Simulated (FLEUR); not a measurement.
# Tetragonal strain at fixed volume: bcc W (space group 229) (FLEUR, LDA)

```xyz
1
Lattice="-1.5284 1.5284 1.6490 1.5284 -1.5284 1.6490 1.5284 1.5284 -1.6490" Properties=species:S:1:pos:R:3 pbc="T T T"
W      0.0000     0.0000     0.0000
```

Method: LDA (Vosko-Wilk-Nusair), all-electron FLAPW (FLEUR), scalar-relativistic valence (FLEUR). Settings: Kmax = 4.9 1/bohr; GmaxXC = 17.2 1/bohr; xcFunctional = vwn; jspins = 1; l_soc = F; mode = hist; fermiSmearingEnergy = 0.00183747 Htr; mesh (inpgen div1-3) = 38 38 38; inpgen gamma flag = true; Gmax = 17.2 1/bohr; numbands = 0; maxIterBroyd = 99; imix = Anderson; alpha = 0.05; precondParam = 0; minDistance = 1e-05 me/bohr^3. The cell above is the first row's. The rows deform the cubic crystal at fixed volume: two cube axes by 1 + δ, the third by (1 + δ)⁻². E is the free energy at the stated smearing above the cubic cell, and y = E/δ². In all rows the k mesh is held.

| δ (%) | y (meV/atom per %²) |
|---|---|
| -2.5 | ? |
| -2.0 | 9.770 |
| -1.5 | 9.903 |
| -1.0 | 10.020 |
| 1.0 | 10.296 |
| 1.5 | 10.239 |
| 2.0 | 10.141 |
| 2.5 | 10.044 |

Task: Using a straight line, estimate the missing y at δ = -2.5 from the other rows, showing the fit.

Result: Means: δ 0.35714, y 10.0590. About the means, the sum of products is 1.4845 and the sum of squares of δ is 19.857; the slope is their ratio. Least squares gives y = 10.0323 + 0.07476·δ. Residuals (row less fit): -0.1128, -0.0172, 0.0625, 0.1889, 0.0946, -0.0408, -0.1752; standard error 0.1371 (degrees of freedom: 5). To second order E = 3(C11 - C12)·V·δ², so the intercept gives, with V = 15.408 Å^3/atom and δ in per cent, C11 - C12 = 10.0323 × 10⁴ × 0.160218 / (3 × 15.408) = 348 GPa. The slope measures the third-order term; a fourth-order term enters the intercept as a small bias. At the withheld row, y = 10.0323 + 0.07476 × (-2.5) = 9.8454 meV/atom per %². The calculation gives 9.621 meV/atom per %², 0.2244 meV/atom per %² below the prediction (33.2 % of the range of y over all rows, the withheld one included). The row lies outside the fitted rows, so this is an extrapolation. From the scatter of the fitted rows alone, a prediction at this place has a standard error of 0.1708 meV/atom per %², so the miss is 1.3 times that.

Carrying the step between the two nearest rows on in a straight line would have given 9.637, off by 0.016; series whose last step already gives the withheld value aren't shown. The reference cell has the volume at which an earlier scan in this program and functional put its minimum by a fit (its basis settings may differ). Spin polarisation is off. Values depend on the basis (sphere radii, cutoffs, local orbitals), which need not be converged. Spin-orbit coupling is off. In metals such curves are sensitive to mesh and smearing. Cutoffs and mesh are single choices, not tested for convergence of this quantity. Series with a scatter that would blur these digits, or in which a gap closes, are not shown. Strain series were run only where this level's volume lies within 10 % of a first guess from the measured size.
